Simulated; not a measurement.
Functionals compared on H on the 1x1 (111) surface of rock-salt TiN (cut with top plane Ti), one in a 2x2 cell, started at the site 'hollow Ti-Ti-Ti over Ti at depth 2.3 Å', in the program (plane waves, PAW). The structure was relaxed with PBE; the other rows are single points on it, each with its references at the same level. Cutoff 420 eV (500 eV for r2SCAN).

Host crystal: rock-salt TiN, a metal or without a clear band gap (PBE).

Slab: 29 atoms, 7.2 Å thick at the start under the adsorbate (thin: gaps and levels are the slab's own); k 5x5x1, smearing 0.1 eV, dipole-corrected; 12 atoms held, the rest relaxed; held to the start's symmetry, so lower structures may exist; no spin, no spin-orbit, no U, no dispersion correction. At the end it is bonded to 3 Ti. In PBE it is, or lies within 0.03 eV of, the lowest of the starts that converged. These notes are the PBE run's. Adsorption energies are against ½ H2(g). A negative adsorption energy means that the adsorbate is more stable on the surface than in its reference.

| functional | adsorption energy (eV) | work function of the top face (eV) | change of the work function (eV) | rough cost of the single point |
|---|---|---|---|---|
| PBE | -1.34 | 4.56 | -0.09 | – |
| RPBE | -1.22 | 4.43 | -0.10 | around 80 core-seconds (rough) |
| r2SCAN | … | … | … | about 2.6 core-minutes (a rough figure) |

Some entries are withheld; supply them.


- r2SCAN, adsorption energy (eV): -1.50
- r2SCAN, work function of the top face (eV): 4.67
- r2SCAN, change of the work function (eV): -0.12

The program is a quantum-chemistry and plane-wave code.
